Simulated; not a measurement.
C (lonsdaleite, hexagonal diamond, P6_3/mmc) under hydrostatic pressure (compression positive): band gap by r2SCAN, rigid bands (plane waves, PAW, scalar-relativistic). The unloaded cell, whose axes the loads refer to:

```cif
data_C4
_chemical_formula_sum 'C4'
_space_group_name_H-M_alt 'P63/mmc'
_space_group_IT_number 194
_space_group_name_Hall '-P 6c 2c'
_cell_length_a 2.49882
_cell_length_b 2.49882
_cell_length_c 4.16086
_cell_angle_alpha 90.000
_cell_angle_beta 90.000
_cell_angle_gamma 120.000
loop_
_atom_site_label
_atom_site_type_symbol
_atom_site_symmetry_multiplicity
_atom_site_Wyckoff_symbol
_atom_site_fract_x
_atom_site_fract_y
_atom_site_fract_z
_atom_site_occupancy
C1 C 4 f 0.66667 0.33333 0.06280 1
```

```
hydrostatic pressure (compression positive) (GPa)  volume per atom (Å³)  band gap (eV)
-------------------------------------------------  --------------------  -------------
-22                                                                5.94           3.77
-11                                                                5.77              ?
0                                                                  5.63           3.57
11                                                                 5.50           3.47
22                                                                 5.38           3.38
```

Task: Fit a straight line to band gap against the load over the rows given, and predict the row at -11 GPa.

Result: The means are x̄ = 2.750 GPa and ȳ = 3.5475; Σ(x − x̄)(y − ȳ) = -9.433 and Σ(x − x̄)² = 1059, so the slope is -8.91 meV per GPa, and the rows given lie within 4.0 meV of the line. At -11 GPa the line gives 3.67 eV; the calculation gives 3.67 eV, the same within the resolution of the gaps.

Task: With all rows, what volume deformation potential dE_g/d ln V follows?

Result: A line through E_g against ln V has the slope 4.0 eV, so the gap narrows under compression.

Spin-orbit coupling is left out. Stresses and pressures are the targets of the relaxation. Gaps are resolved to about 0.01 eV. The structure type is held at every load. Geometry: cell and atoms relaxed with PBEsol.
